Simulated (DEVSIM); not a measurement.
Device: InP n-p junction from an implanted or diffused profile, at 300 K.

| layer (left to right) | material | thickness (μm) | Na (cm⁻³) | τn (s) | τp (s) |
|---|---|---|---|---|---|
| 1 | InP | 120 | 4.9e14 | 8.7e-9 | 8.7e-9 |

Added donor profile: 3.1e16 cm⁻³ × exp(−(x − 0.078 μm)²/(2·(0.17 μm)²)). Left contact: ohmic. Right contact: ohmic. Voltage is applied to the left contact. Recombination: SRH at mid-gap, Auger. Mobility is constant in doping. Where it depends on doping, it is μmin + (μ − μmin)/(1 + (N/Nref)^α).

This is a model device: material constants are rounded textbook-type values typed into the input, and sizes, dopings and lifetimes were drawn at random. Values at 300 K; Nc and Nv go as T^1.5, mobilities as T to minus their exponent, the gap by Varshni's rule with the affinity fixed. The table also holds parameters that only a changed run uses.

```csv
parameter,InP
gap (eV),1.344
affinity (eV),4.38
permittivity,12.5
Nc (cm⁻³),5.7e17
Nv (cm⁻³),1.1e19
μn (cm²/Vs),5200
μp (cm²/Vs),170
"μn,min",400
"μp,min",10
"Nref,n",3e17
"Nref,p",4.9e17
αn,0.47
αp,0.62
T exponent of μn,2
T exponent of μp,2
Cn (cm⁶/s),9e-31
Cp (cm⁶/s),9e-31
Varshni α (eV/K),0.000363
Varshni β (K),162
```

Model (solved in DEVSIM): 1D drift-diffusion, Boltzmann statistics, complete ionisation; no tunnelling, impact ionisation, image-force lowering or self-heating.

Base results: potential step across the device at zero bias (V) 1.007; dark forward voltage at 1 A/cm² (V) 1.547.

Q: What follows from this one change: doping Na of layer 1 4.9e+14 → 1.5e+15 cm^-3?

A: potential step across the device at zero bias 1.007 → 1.034 V; dark forward voltage at 1 A/cm² 1.547 → 1.125 V.

Q: What follows from this one change: thickness of layer 1 120 → 24 μm?

A: potential step across the device at zero bias little changed (1.007 V); dark forward voltage at 1 A/cm² 1.547 → 0.906 V.

Q: What follows from this one change: temperature 300 → 350 K?

A: potential step across the device at zero bias 1.007 → 0.920 V; dark forward voltage at 1 A/cm² 1.547 → 1.698 V.

Q: What follows from this one change: doping-dependent mobility in place of the constant one?

A: potential step across the device at zero bias little changed (1.007 V); dark forward voltage at 1 A/cm² 1.547 → 1.562 V.
